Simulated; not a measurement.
The reference is WSi$_{2}$ (space group I4/mmm, No. 139; a = 3.229 Å, c = 7.870 Å; relaxed with 0.1 eV smearing). Axes: x, y, z lie along a, b, c of the conventional cell.

The values are results of PBE (PAW; 420 eV plane waves; spin-orbit coupling left out), earlier PAW set, not measurements.

Base values:

The pressure comes out as 0.0 GPa and the band gap comes out as zero. The shortest interatomic distance is 2.605 Å.

The change: strain tensor (xx, yy, zz, yz, xz, xy) = (+1.29, −0.68, −0.06, +0.01, −0.27, +1.60) %, atoms relaxed at fixed cell.

How does this affect the energy relative to the base, pressure, band gap and shortest interatomic distance?

The energy grows by 11 meV/atom; the pressure (mean of the normal stresses, compression positive) goes from zero to -0.8 GPa; the band gap remains zero; the shortest interatomic distance shrinks by 0.006 Å to 2.599 Å.

No phonon test of stability was made. The final runs are not spin-polarised.
